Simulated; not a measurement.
Starting structure for CH4 on monolayer 1T SnS2, one in a 2x2 cell, started at the site 'top S'.

Host crystal: monolayer 1T SnS2, with a band gap (PBE, scalar-relativistic without spin-orbit coupling).

```xyz
17
Lattice="7.4023 0.0000 0.0000 -3.7011 6.4106 0.0000 0.0000 0.0000 22.0000" Properties=species:S:1:pos:R:3 pbc="T T T"
Sn     0.0000     0.0000    11.0000
Sn    -1.8506     3.2053    11.0000
Sn     3.7011     0.0000    11.0000
Sn     1.8506     3.2053    11.0000
S      0.0000     2.1369    12.4784
S     -1.8506     5.3421    12.4784
S      3.7011     2.1369    12.4784
S      1.8506     5.3421    12.4784
S      1.8506     1.0684     9.5216
S      0.0000     4.2737     9.5216
S      5.5517     1.0684     9.5216
S      3.7011     4.2737     9.5216
C      0.0000     2.1369    15.2784
H      1.0300     2.1369    14.9184
H     -0.5150     3.0289    14.9184
H     -0.5150     1.2448    14.9184
H      0.0000     2.1369    16.3684
```

Level of theory: PBE with D3(BJ) dispersion (plane waves to 420 eV, PAW).

Model: 17-atom slab, 3x3x1 mesh, Fermi-Dirac 0.01 eV, dipole correction, 1 atoms held, the rest relaxed; no symmetry held; no spin, no spin-orbit, no U. Held atoms (counted from 1): 4.

Which atoms move most when this structure relaxes, how far, and what energy is gained?

the energy falls by 0.25 eV. At the end no host atom lies within bonding distance. In D3-corrected PBE it is, or lies within 0.03 eV of, the lowest of the starts that converged. Moves over a fifth of the largest (Å, atoms counted from 1):

| atom | Δx | Δy | Δz |
|---|---|---|---|
| H17 | 0.01 | 0.01 | 0.79 |
| C13 | 0.01 | 0.01 | 0.78 |
| H16 | -0.01 | 0.01 | 0.78 |
| H14 | 0.01 | -0.01 | 0.77 |
| H15 | 0.02 | 0.01 | 0.77 |

Path of the relaxation:

```
step  E − E_final (eV)  largest force component (eV/Å)
----  ----------------  ------------------------------
1                0.253                           1.039
2                0.152                           0.885
3                0.043                           0.144
4                0.012                           0.056
5                0.003                           0.052
6                0.000                           0.059
7                0.000                           0.040
8                0.000                           0.020
```
